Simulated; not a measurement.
## Element substitutions in GeSe2

Base system: GeSe2 (space group I-42d, No. 122; a = 5.792 Å, c = 9.602 Å; a cell from a computed database, its experimental status unchecked).

Each row replaces one element on all its sites; cell and atoms are relaxed.

Computed with DFT with PBEsol, PAW potentials and a 420 eV plane-wave cutoff, no spin-orbit coupling, earlier PAW set.

Task: Only one of these keeps a band gap. Which?
A. Ge → Mo
B. Ge → Pb
C. Se → Br

Result: C, Se → Br. Computed: Ge → Pb: zero; Se → Br: 1.83 eV; Ge → Mo: zero

With Pb present, leaving out spin-orbit coupling can change the band edges. Stability against distortions was not tested. As relaxed here, PbSe2, GeBr2 and MoSe2 are hypothetical phases, not in the database extracts checked. The final runs are not spin-polarised. PbSe2 and GeBr2 changed shape or symmetry markedly on relaxing and may have left the parent's structure type. MoSe2 has a high density of states at the Fermi level and may be magnetic at this level. A zero or small gap of PbSe2 and MoSe2 can be the functional's error rather than a property of the material.
